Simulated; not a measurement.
## TiGe2, point defects

Take a 12-atom supercell of TiGe₂ (space group Fddd, No. 70; a = 5.0353 Å, b = 8.6201 Å, c = 8.7489 Å) at its relaxed geometry as the base.

One neutral defect a cell, atoms relaxed at fixed cell.

Calculations: plane-wave PAW DFT at the r2SCAN level (unnamed code 500 eV), spin-orbit coupling left out, earlier PAW set.

| change | pressure | largest displacement of a host atom from its site in the perfect cell |
|---|---|---|
| perfect supercell | 0.0 GPa | – |
| Sn on a Ge site | ___ | 0.09 Å |
| H interstitial (started 1.62 Å from the nearest host atom) | 2.1 GPa | ___ |
| Ca on a Ti site | 10.1 GPa | 0.13 Å |
| Ti vacancy | ___ | 0.08 Å |

Task: Some entries are withheld; estimate them.

Result: 
- Sn on a Ge site, pressure: 5.3 GPa
- H interstitial (started 1.62 Å from the nearest host atom), largest displacement of a host atom from its site in the perfect cell: 0.17 Å
- Ti vacancy, pressure: -0.5 GPa

In so small a cell the defect repeats every few ångströms: this is an ordered compound, not a dilute defect. The final runs are not spin-polarised.
